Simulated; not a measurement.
# (Si,Ge,Sn) alloys, hexagonal diamond (lonsdaleite) start, 16-atom cells

Cells and atoms relaxed. Order is of the mixed sites (0 random, negative unlike neighbours favoured); cells of high symmetry are ordered arrangements. Sheared cells and those that changed their type are left out. Enthalpies are against end members in the hexagonal diamond (lonsdaleite) type. The hexagonal diamond (lonsdaleite) type need not be the stable form of every end member, so that mixing against the stable forms can cost more.

Computed with PBE (plane waves to 420 eV, PAW). Scalar-relativistic, without spin–orbit coupling.

| site fractions | space group | order in the first shell | volume (Å³/atom) | mixing enthalpy (meV a site of the first mixed sublattice) | PBE gap (eV) |
|---|---|---|---|---|---|
| Si 0.250, Ge 0.312, Sn 0.438 | P1 | -0.01 | 28.08 | 112 | 0.00 |
| Si 0.312, Ge 0.250, Sn 0.438 | P1 | -0.01 | 27.75 | 121 | 0.00 |
| Si 0.312, Ge 0.375, Sn 0.312 | P1 | +0.01 | 26.26 | 90 | 0.00 |
| Si 0.438, Ge 0.312, Sn 0.250 | P1 | -0.01 | 24.92 | … | 0.00 |

Question: Fill in the missing entries.

Answer: 
- Si 0.438, Ge 0.312, Sn 0.250, mixing enthalpy (meV a site of the first mixed sublattice): 95
